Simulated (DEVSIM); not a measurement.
System: Pd/Ta2O5/p-Si capacitor, at 300 K.

| layer (left to right) | material | thickness (nm) | Na (cm⁻³) |
|---|---|---|---|
| 1 | Ta2O5 | 6.50 | - |
| 2 | Si | 8800 | 4.3e15 |

Metal gate on the left, work function 5.2 eV. Fixed charge at the semiconductor interface -5.5e11 cm⁻² (in units of +e); interface traps 1.7e10 cm⁻² eV⁻¹, uniform in energy, neutral level at 0.7 of the gap above the valence band.

The device is made up for the run: typed textbook-type constants, with dimensions and the other settings drawn at random. Values at 300 K.

```tsv
parameter	Ta2O5	Si
gap (eV)	4.4	1.124
affinity (eV)	3.3	4.05
permittivity	24	11.7
Nc (cm⁻³)	-	2.86e19
Nv (cm⁻³)	-	3.1e19
```

Simulated with DEVSIM: 1D Poisson equation in equilibrium, Boltzmann statistics, complete ionisation; no quantum confinement or tunnelling. Metal contacts follow the ideal Schottky-Mott rule: no Fermi-level pinning, no interface dipoles.

The interface trap density was swept, all else fixed.

```tsv
interface trap density (cm^-2 eV^-1)	threshold voltage (band bending 2φF) (V)	flat-band voltage (V)	minimum of the low-frequency capacitance (μF/cm²)
0	0.96	0.28	0.0270
1e10	0.96	0.28	0.0286
1.7e10	0.96	0.28	0.0297
1e11	0.96	0.28	0.0427
3e11	0.96	0.27	0.0736
1e12	0.96	0.26	0.177
2e12	0.97	0.23	0.314
```

From the first row to the last the threshold voltage (band bending 2φF) goes from 0.96 to 0.97. From the first row to the last the flat-band voltage goes from 0.28 to 0.23.
